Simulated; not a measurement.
**SiC: response to strain and stress**

Base system: SiC (space group P6_3mc, No. 186; a = 3.0950 Å, c = 15.1866 Å). Axes: x lies along a and z along c of the hexagonal cell.

Atoms relax in every strained cell; under biaxial strain the out-of-plane vector relaxes, under stress the whole cell.

Method: PBE (PAW, scalar-relativistic without spin-orbit coupling).

Before the change:

- Pressure = 0.00 GPa

The aim is a pressure between 6.70 GPa and 7.18 GPa. Which of these changes reaches it?
A. biaxial strain −0.78 %, plane normal [001]
B. strain tensor (xx, yy, zz, yz, xz, xy) = (+0.06, +1.91, +1.02, −1.20, −0.81, −1.61) %
C. biaxial strain −1.68 %, plane normal [001]
D. uniaxial strain ε_zz = +1.07 %

C, biaxial strain −1.68 %, plane normal [001]. It gives 6.96 GPa; strain tensor (xx, yy, zz, yz, xz, xy) = (+0.06, +1.91, +1.02, −1.20, −0.81, −1.61) % gives -5.87 GPa; biaxial strain −0.78 %, plane normal [001] gives 3.11 GPa; uniaxial strain ε_zz = +1.07 % gives -2.19 GPa. Changes not listed may reach it too

Relaxations can't break the symmetry they start with, and stability was not tested.
